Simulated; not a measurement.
Response to strain in MgSe

The parent structure is MgSe in the rock salt structure (space group Fm-3m, No. 225; a = 5.472 Å).

Strains are applied to the cell and any free atomic positions relax.

Computed with r2SCAN, spin-orbit coupling left out.

Notes on the quantities. energy relative to the base: free energy F.

```tsv
isotropic strain (%)	energy relative to the base (meV/atom)
-3	37.5
-2.5	25.6
-2	16.1
-1.5	8.9
-1	?
-0.5	0.9
0	0.0
```

Fit ΔE = Aε² + Bε³ (ε in %) to the rows shown and predict the withheld row.

Least squares on the printed values gives A = 3.74 and B = -0.14 meV/atom (largest residual 0.1 meV/atom); this predicts 3.9 meV/atom, and the run gives 3.9 meV/atom, in agreement.

No phonon test of stability was made.
